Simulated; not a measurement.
A 55-atom cell of N interstitial in bcc Ta, charge 0, off equilibrium (a step of a relaxation). Calculation: PBE, PAW (plane waves to 420 eV). 4×4×4 shifted k-points, no spin polarisation. The relaxation began from host sites. No random moves were made, so the site's symmetry is held. Other starts of this defect can end lower.

```
55
Lattice="9.957 0.000 0.000 0.000 9.957 0.000 0.000 0.000 9.957" Properties=species:S:1:pos:R:3 pbc="T T T"
Ta     0.081     0.081     0.000
Ta     1.659     1.659     1.985
Ta    -0.078    -0.078     3.386
Ta     1.659     1.659     4.979
Ta    -0.078    -0.078     6.571
Ta     1.659     1.659     7.973
Ta     0.081     3.239     0.000
Ta     1.659     4.999     1.685
Ta    -0.078     3.397     3.386
Ta     1.659     5.040     4.979
Ta    -0.078     3.397     6.571
Ta     1.659     4.999     8.272
Ta     0.000     6.638     0.000
Ta     1.659     8.277     1.685
Ta    -0.018     6.638     3.308
Ta     1.659     8.236     4.979
Ta    -0.018     6.638     6.649
Ta     1.659     8.277     8.272
Ta     3.239     0.081     0.000
Ta     4.999     1.659     1.685
Ta     3.397    -0.078     3.386
Ta     5.040     1.659     4.979
Ta     3.397    -0.078     6.571
Ta     4.999     1.659     8.272
Ta     3.239     3.239     0.000
Ta     4.979     4.979     1.619
Ta     3.397     3.397     3.386
Ta     5.037     5.037     4.979
Ta     3.397     3.397     6.571
Ta     4.979     4.979     8.338
Ta     3.319     6.638     0.000
Ta     4.979     8.297     1.619
Ta     3.337     6.638     3.308
Ta     5.037     8.239     4.979
Ta     3.337     6.638     6.649
Ta     4.979     8.297     8.338
Ta     6.638     0.000     0.000
Ta     8.277     1.659     1.685
Ta     6.638    -0.018     3.308
Ta     8.236     1.659     4.979
Ta     6.638    -0.018     6.649
Ta     8.277     1.659     8.272
Ta     6.638     3.319     0.000
Ta     8.297     4.979     1.619
Ta     6.638     3.337     3.308
Ta     8.239     5.037     4.979
Ta     6.638     3.337     6.649
Ta     8.297     4.979     8.338
Ta     6.638     6.638     0.000
Ta     8.297     8.297     1.619
Ta     6.638     6.638     3.242
Ta     8.239     8.239     4.979
Ta     6.638     6.638     6.715
Ta     8.297     8.297     8.338
N      1.659     1.659     0.000
```

Q: Which atoms (counted from 1) feel the largest forces, and how much energy is released by the end of this relaxation?

A: 
```
atom    Fx    Fy     Fz  size (eV/Å)
----  ----  ----  -----  -----------
Ta2   0.00  0.00   1.35         1.35
Ta6   0.00  0.00  -1.35         1.35
```
Relaxation lowers the energy by 0.25 eV.
